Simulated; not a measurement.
**How far PBE and PBEsol part for AlAs, biaxial strain +3.74 %, plane normal [001], relaxed out of plane**

The reference is AlAs in the zinc blende structure (space group F-43m, No. 216; a = 5.728 Å). Axes: x, y, z lie along the cube axes.

(Cell as relaxed with PBE.)

Levels (PAW, earlier PAW set): PBE (420 eV, no SOC); PBEsol (420 eV, spin-orbit coupling left out).

Each level relaxes its own structure.

```
base                      PBE    PBEsol
-------------------  --------  --------
volume per atom      23.49 Å³  22.84 Å³
lattice parameter a   5.728 Å   5.674 Å
band gap              1.50 eV   1.34 eV
```

It is then changed as follows: tensile biaxial strain of 3.74 % in the plane normal to [001], as in epitaxy on a mismatched substrate; the out-of-plane cell vector and the atoms relax.

| quantity | PBE | PBEsol |
|---|---|---|
| band gap | 1.15 eV | ___ |
| electron mass | 1.6 mₑ along k, 0.28 mₑ across (at X) | ___ |
| hole mass | 0.086 mₑ out of plane, 0.47 mₑ in plane (at Γ) | ___ |

Given the PBE results, estimate those of PBEsol.


- band gap, PBEsol: 0.97 eV
- electron mass, PBEsol: 1.2 mₑ along k, 0.27 mₑ across (at X)
- hole mass, PBEsol: 0.093 mₑ out of plane, 0.45 mₑ in plane (at Γ)

PBE's band gap lies 0.18 eV above PBEsol's. Neither level is exact; PBEsol is the comparison here, not a measurement.

Effective masses come from finite differences of ±0.01 Å⁻¹. Along k means along the line from Γ to the band edge. Stability against distortions was not tested.
